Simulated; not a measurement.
# Variants of one calculation on PdI₂ (Pnnm, 6 atoms in the cell)

```
CELL_PARAMETERS angstrom
      6.92245     0.00000     0.00000
      0.00000     7.89604     0.00000
      0.00000     0.00000     3.84056
ATOMIC_POSITIONS crystal
  Pd 0.00000 0.00000 0.00000
  Pd 0.50000 0.50000 0.50000
  I  0.30319 0.35933 0.00000
  I  0.69681 0.64067 0.00000
  I  0.80319 0.14067 0.50000
  I  0.19681 0.85933 0.50000
```

Base run A: HSE06, default PAW files made with PBE, self-consistent single point.

Its settings: basis.ecutwfc = 420 eV; kpoints.mp_grid.grid = 2 2 3; hamiltonian.xc = hse06; hamiltonian.pseudopotentials = {kind: paw} (the program's default PAW files); scf.occupations.method = fixed.

The starting cell comes from a database of computed structures (which also holds hypothetical and non-ambient phases and stackings), without a prior relaxation at this level. Its lattice was rescaled by a random factor within 2.5 % of one. Spin-orbit coupling is off. The program's pressure includes its estimate of the finite-basis (Pulay) stress. Another mesh or the band path of this cell gives a smaller gap, so this value is not converged in the mesh.

ΔF is the free energy per atom less that of run A. A dash stands where there is no value to compare (another energy zero or no entropy term, no result, no spin, no clean gap, or a mesh too coarse for one). Absolute energies have different zeros for different potentials, functionals, Hubbard and dispersion terms and are not compared across them.

Runs D sample the zone with one or two k-points, far too few for so small a cell.

Run A gave: pressure (GPa) 1.03; largest force (eV/Å) 0.022; gap on the mesh (eV) 1.879; k-points 8.

Runs:
- B: hamiltonian.xc: hse06 → pbesol [PBEsol]
- C: hamiltonian.xc: hse06 → pbe0 [PBE0]
- D: kpoints.mp_grid.grid: 2 2 3 → 2 1 2; kpoints.mp_grid.shift: default → 0.5 0.5 0.5
- E: scf.convergence.dr2_threshold: default (1e-07 eV) → 0.001 eV
- F: scf.mixing.algorithm: default (the program chose MSR1) → broyden; scf.mixing.beta: default → 0.7
- G: scf.exx.singularity: default → wigner_seitz
- H: scf.mixing.preconditioner: default (the program chose none) → kerker; scf.mixing.q_tf: default → 3

**Question.** What does run B change against A?

**Answer.** The pressure goes from 1.03 to -0.42 GPa, the largest force goes from 0.022 to 0.040 eV/Å and the gap on the mesh goes from 1.879 to 0.808 eV.

**Question.** What does run D change against A?

**Answer.** The free energy goes up by 12.1 meV/atom, the pressure moves little (1.03 to 1.01 GPa), the largest force goes from 0.022 to 0.265 eV/Å and the gap on the mesh goes from 1.879 to 2.511 eV.

```
run  ΔF (meV/atom)  pressure (GPa)  largest force (eV/Å)  gap on the mesh (eV)  k-points
---  -------------  --------------  --------------------  --------------------  --------
A             0.00            1.03                 0.022                 1.879         8
B                –           -0.42                 0.040                 0.808         8
C                –            1.02                 0.025                 2.595         8
D             12.1            1.01                 0.265                 2.511         1
E             0.00            1.03                 0.022                 1.879         8
F             0.00            1.03                 0.022                 1.879         8
G                –            1.03                 0.022                 1.879         8
H             0.00            1.03                 0.022                 1.879         8
```

Keys are those of the program.
